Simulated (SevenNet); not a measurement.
# AlB2-type AlB2

Computed with the machine-learned potential SevenNet-l3i5 (trained on PBE and PBE+U data).

Cell (relaxed at this level):

AlB$_{2}$ is taken in the hexagonal space group P6/mmm (No. 191), Pearson symbol hP3. Conventional cell: a = b = 3.0072 Å, c = 3.2784 Å, α = β = 90.00°, γ = 120.00°. Al on 1a has 12 B at 2.388 Å and 6 Al at 3.007 Å. B on 2d has 3 B at 1.736 Å and 6 Al at 2.388 Å. (Neighbours: up to the widest gap in distance over summed covalent radii, below 1.35, at either atom; cation-cation and far metal-metal contacts left out.)

```
Property       Result
------------  -------
bulk modulus  180 GPa
```

Measured, for comparison: bulk modulus 170 ± 1 GPa (300 K, not corrected to a static lattice, Al-deficient sample, Al0.89B2; as tabulated in Loa et al. (2002), arXiv:cond-mat/0206051). Computed (rounded) less measured: bulk modulus +6 %. A static lattice is as a rule a little smaller and stiffer than an uncorrected measurement, which can account for part of this.

A machine-learned potential is trained on density-functional data: it inherits that level's misses and adds fitting errors of its own.
